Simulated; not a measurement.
**PBE against r2SCAN: ZrSiO4, Si → Pt**

Take ZrSiO$_{4}$ (space group I4_1/amd, No. 141; a = 6.678 Å, c = 6.024 Å) as the base.

(Cell as relaxed with PBE.)

Levels (PAW, earlier PAW set): PBE (420 eV, spin-orbit coupling left out); r2SCAN (500 eV, without spin-orbit coupling).

Each level relaxes its own structure.

```tsv
base	PBE	r2SCAN
volume per atom	11.19 Å³	10.95 Å³
lattice parameter a	6.678 Å	6.623 Å
```

Perturbation: full substitution Si → Pt, then cell and atoms are relaxed.

```
quantity                 PBE  r2SCAN
-------------------  -------  ------
lattice parameter a  6.713 Å     ___
c/a ratio              1.022     ___
```

Problem. What does r2SCAN give?

Solution. 
- lattice parameter a, r2SCAN: 6.641 Å
- c/a ratio, r2SCAN: 1.030

PBE's lattice parameter a lies 0.072 Å above r2SCAN's (1.1 %); PBE's c/a ratio lies 0.008 below r2SCAN's. Neither level is exact; r2SCAN is the comparison here, not a measurement.

Whether these cells are dynamically stable was not tested. As relaxed here, ZrPtO4 is a hypothetical phase, not in the database extracts checked.
